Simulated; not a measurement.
Results of LDA (PAW) for C (model structure, P1, No. 1, 8 atoms in the cell).

Run with plane-wave cutoff 520 eV, 14×12×12 k mesh (along the axes of the cell as run), Fermi–Dirac smearing 0.05 eV, scalar-relativistic PAW data made under PBE.

Cell (relaxed at this level):

```
C
1.0
    4.21584     0.94184    -0.46527
    2.53345     4.28775    -0.02279
   -0.24879     0.18375     4.78716
C
8
Direct
  0.69717   0.26530   0.70999
  0.44188   0.08713   0.37075
  0.62936   0.57587   0.77518
  0.61748   0.83821   0.89475
  0.99085   0.43237   0.34560
  0.68716   0.81707   0.20312
  0.61575   0.03700   0.68603
  0.79744   0.41180   0.54063
```

What does this level give for the band gap, smallest direct gap on the k points sampled and direct gap at Γ?


* **band gap**: 0.03 eV (under three smearing widths, so not firm)
* **smallest direct gap on the k points sampled**: 0.22 eV
* **direct gap at Γ**: 1.23 eV


Computed values are for the static lattice.

The result took very roughly 11 core-minutes.

A model structure was made by putting elements into a prototype or built by hand; it is no filed structure and need not be a known phase.

The program is an electronic-structure code.
